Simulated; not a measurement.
Structure of molten Ta₁₆O₄₀H₂ (periodic cell): The frame is taken from the liquid, at a set temperature of 2600 K (mean kinetic temperature of the stretch 2852 K), run with the CHGNet potential and a short-range wall. O atoms were pushed apart under 1.9 Å during the dynamics, to hinder bonds among them. The volume is set by the preparation, not predicted. It is a model cell: composition and starting density were chosen by hand, and all elements were melted together. Formal charges leave 2 electrons over. Levels lie close to the Fermi energy in this frame, and no moments were tried. The stretch lasted under a few ps.

```
Ta8HO20
1.0
    9.29584     0.00000     0.00000
    0.00000     9.29584     0.00000
    0.00000     0.00000     9.29584
Ta O H
16 40 2
Direct
  0.72384   0.01265   0.58112
  0.25512   0.50321   0.49020
  0.56795   0.33499   0.35816
  0.45188   0.69727   0.78353
  0.44608   0.40439   0.04591
  0.52797   0.03656   0.82813
  0.03079   0.03461   0.04697
  0.04625   0.79163   0.75290
  0.04159   0.41393   0.11765
  0.30214   0.09929   0.22404
  0.92852   0.29102   0.44929
  0.79302   0.47702   0.77721
  0.14408   0.82676   0.39947
  0.68048   0.08952   0.18891
  0.18911   0.25261   0.74668
  0.80959   0.66485   0.28707
  0.48617   0.02364   0.63353
  0.38050   0.18627   0.80581
  0.97370   0.39845   0.93936
  0.90513   0.32056   0.24621
  0.95868   0.60571   0.15440
  0.73814   0.04479   0.79050
  0.27672   0.99706   0.42362
  0.89208   0.08720   0.43576
  0.51711   0.83428   0.90235
  0.24968   0.79343   0.78776
  0.19062   0.94048   0.16253
  0.09201   0.90540   0.58334
  0.09362   0.19649   0.59743
  0.86225   0.68317   0.74925
  0.72240   0.80703   0.54093
  0.36498   0.25106   0.33697
  0.05889   0.16311   0.91257
  0.62662   0.12589   0.36918
  0.12181   0.66791   0.55903
  0.09710   0.41001   0.42988
  0.59551   0.06210   0.00337
  0.58792   0.60729   0.68089
  0.65890   0.37627   0.87393
  0.43969   0.97566   0.19523
  0.67022   0.30152   0.17681
  0.84393   0.00463   0.13608
  0.64975   0.71274   0.15873
  0.38747   0.55037   0.92470
  0.90989   0.40644   0.63977
  0.95844   0.81355   0.33305
  0.20134   0.45625   0.70642
  0.72075   0.51747   0.40772
  0.09670   0.20968   0.17458
  0.70067   0.27032   0.53525
  0.27019   0.68683   0.32189
  0.47171   0.46618   0.22118
  0.44932   0.47077   0.47837
  0.03532   0.85609   0.94519
  0.37985   0.22904   0.06311
  0.25801   0.46601   0.12173
  0.31627   0.99130   0.52301
  0.64176   0.72797   0.59767
```

The numbers are results of PBE, scalar-relativistic without spin-orbit coupling (plane waves to 420 eV, PAW), not measurements. Sampling: the zone centre alone; Fermi-Dirac width 0.1 eV; no spin polarisation. One k-point is coarse where levels lie close to the Fermi energy, as here: forces can move by some tenths of an eV/Å on a denser mesh.

What static pressure (without the ions' kinetic part) does the frame have on this sampling and cutoff?

4.41 GPa

List the forces that the calculation returns.


```json
[
 {"atom": "Ta1", "Fx": "0.08", "Fy": "1.70", "Fz": "-1.56"},
 {"atom": "Ta2", "Fx": "-0.54", "Fy": "4.91", "Fz": "0.46"},
 {"atom": "Ta3", "Fx": "-0.30", "Fy": "2.06", "Fz": "3.51"},
 {"atom": "Ta4", "Fx": "-6.40", "Fy": "-1.75", "Fz": "3.81"},
 {"atom": "Ta5", "Fx": "1.78", "Fy": "1.99", "Fz": "-1.68"},
 {"atom": "Ta6", "Fx": "-1.08", "Fy": "-0.72", "Fz": "-0.35"},
 {"atom": "Ta7", "Fx": "0.24", "Fy": "-3.58", "Fz": "4.10"},
 {"atom": "Ta8", "Fx": "0.92", "Fy": "-0.81", "Fz": "-3.23"},
 {"atom": "Ta9", "Fx": "3.85", "Fy": "2.22", "Fz": "1.40"},
 {"atom": "Ta10", "Fx": "0.57", "Fy": "2.17", "Fz": "0.28"},
 {"atom": "Ta11", "Fx": "-3.05", "Fy": "-1.66", "Fz": "1.62"},
 {"atom": "Ta12", "Fx": "1.04", "Fy": "2.64", "Fz": "-0.16"},
 {"atom": "Ta13", "Fx": "1.23", "Fy": "-1.72", "Fz": "0.53"},
 {"atom": "Ta14", "Fx": "-3.56", "Fy": "0.40", "Fz": "-3.98"},
 {"atom": "Ta15", "Fx": "0.73", "Fy": "2.26", "Fz": "4.13"},
 {"atom": "Ta16", "Fx": "-4.15", "Fy": "0.67", "Fz": "-2.54"},
 {"atom": "O17", "Fx": "2.59", "Fy": "-1.89", "Fz": "-3.56"},
 {"atom": "O18", "Fx": "-2.04", "Fy": "0.75", "Fz": "-0.82"},
 {"atom": "O19", "Fx": "-1.88", "Fy": "1.32", "Fz": "-2.60"},
 {"atom": "O20", "Fx": "-1.18", "Fy": "1.04", "Fz": "2.39"},
 {"atom": "O21", "Fx": "-0.81", "Fy": "-1.74", "Fz": "0.77"},
 {"atom": "O22", "Fx": "-0.16", "Fy": "-0.28", "Fz": "-3.37"},
 {"atom": "O23", "Fx": "-0.43", "Fy": "-0.38", "Fz": "0.15"},
 {"atom": "O24", "Fx": "-0.83", "Fy": "0.14", "Fz": "1.53"},
 {"atom": "O25", "Fx": "0.93", "Fy": "1.48", "Fz": "-0.50"},
 {"atom": "O26", "Fx": "1.47", "Fy": "-1.39", "Fz": "-0.43"},
 {"atom": "O27", "Fx": "-4.15", "Fy": "-1.03", "Fz": "-0.75"},
 {"atom": "O28", "Fx": "-1.66", "Fy": "1.47", "Fz": "2.59"},
 {"atom": "O29", "Fx": "-0.73", "Fy": "-0.88", "Fz": "-2.20"},
 {"atom": "O30", "Fx": "1.07", "Fy": "-1.14", "Fz": "1.42"},
 {"atom": "O31", "Fx": "-1.84", "Fy": "1.14", "Fz": "0.28"},
 {"atom": "O32", "Fx": "1.85", "Fy": "1.52", "Fz": "2.69"},
 {"atom": "O33", "Fx": "1.81", "Fy": "1.41", "Fz": "-4.97"},
 {"atom": "O34", "Fx": "-1.98", "Fy": "-2.57", "Fz": "2.74"},
 {"atom": "O35", "Fx": "1.13", "Fy": "-1.08", "Fz": "-1.00"},
 {"atom": "O36", "Fx": "-0.82", "Fy": "-1.31", "Fz": "-2.13"},
 {"atom": "O37", "Fx": "1.57", "Fy": "2.19", "Fz": "4.74"},
 {"atom": "O38", "Fx": "3.03", "Fy": "-0.64", "Fz": "-0.81"},
 {"atom": "O39", "Fx": "-1.24", "Fy": "-0.13", "Fz": "0.98"},
 {"atom": "O40", "Fx": "4.59", "Fy": "-0.33", "Fz": "-0.22"},
 {"atom": "O41", "Fx": "-1.08", "Fy": "-1.80", "Fz": "-1.49"},
 {"atom": "O42", "Fx": "3.47", "Fy": "-0.66", "Fz": "-0.83"},
 {"atom": "O43", "Fx": "4.64", "Fy": "-0.61", "Fz": "3.34"},
 {"atom": "O44", "Fx": "1.17", "Fy": "3.50", "Fz": "-4.45"},
 {"atom": "O45", "Fx": "0.26", "Fy": "-1.03", "Fz": "-0.82"},
 {"atom": "O46", "Fx": "-2.01", "Fy": "-0.43", "Fz": "-0.36"},
 {"atom": "O47", "Fx": "1.36", "Fy": "-2.25", "Fz": "-1.00"},
 {"atom": "O48", "Fx": "1.48", "Fy": "0.06", "Fz": "-2.01"},
 {"atom": "O49", "Fx": "1.71", "Fy": "-2.39", "Fz": "-0.85"},
 {"atom": "O50", "Fx": "1.08", "Fy": "0.49", "Fz": "0.39"},
 {"atom": "O51", "Fx": "-0.78", "Fy": "-1.33", "Fz": "2.51"},
 {"atom": "O52", "Fx": "2.93", "Fy": "1.86", "Fz": "3.05"},
 {"atom": "O53", "Fx": "0.25", "Fy": "-0.42", "Fz": "1.18"},
 {"atom": "O54", "Fx": "-0.92", "Fy": "1.06", "Fz": "0.21"},
 {"atom": "O55", "Fx": "-1.79", "Fy": "-4.39", "Fz": "0.39"},
 {"atom": "O56", "Fx": "-5.66", "Fy": "-1.37", "Fz": "-0.81"},
 {"atom": "H57", "Fx": "0.36", "Fy": "0.78", "Fz": "-0.78"},
 {"atom": "H58", "Fx": "1.92", "Fy": "0.49", "Fz": "-0.94"}
]
```
(forces in eV/Å)
